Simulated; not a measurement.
Smallest direct gap on the k points sampled of antifluorite Be2C at several levels of theory

No measured value is used here.

| level (code) | value (eV) |
|---|---|
| LDA | 4.02 |
| BLYP | 4.23 |
| PBE | 4.12 |
| PBEsol | 4.08 |
| RPBE | 4.18 |
| CAM-B3LYP | 7.91 |
| HSE06 | 5.11 |
| PBE0 | 5.79 |
| Hartree–Fock | 11.51 |
| G0W0@HSE06 | 5.74 |
| G0W0@PBE0 | 5.90 |
| G0W0@PBEsol | 5.39 |

At these levels the smallest gap is indirect and lower: LDA 1.18, BLYP 1.58, PBE 1.17, PBEsol 1.07, RPBE 1.16, CAM-B3LYP 4.97, HSE06 1.90, PBE0 2.58, Hartree–Fock 7.83, G0W0@HSE06 2.41, G0W0@PBE0 2.55, G0W0@PBEsol 2.10 eV. Computed values are for a static lattice.  G0W0@HSE06, G0W0@PBE0: GW on a hybrid start was not checked against another program. Values are at the measured cell. Cutoffs and k meshes differ between the levels. The program's density-functional and Hartree–Fock values are scalar-relativistic unless marked +SOC, with PAW data made under PBE.

The program is a first-principles code.
